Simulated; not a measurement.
Energy of RhGe2 (space group No. 191) less that of RhGe2 (space group No. 139), by level of theory

Both cells are hypothetical: RhGe2 set in the AlB2 structure type (No. 191) and in the MoSi2 structure type (No. 139). No measured value is used here.

```json
[
 {"level (code)": "PBE", "value (meV/atom)": "?"},
 {"level (code)": "PBEsol", "value (meV/atom)": "385"},
 {"level (code)": "PBE-D3(BJ)", "value (meV/atom)": "378"}
]
```

Problem. Fill in the missing entries.

Solution. 
- PBE, value (meV/atom): 365

Each level is taken at its own relaxed cell. The program's density-functional and Hartree–Fock values are scalar-relativistic unless marked +SOC, with PAW data made under PBE.
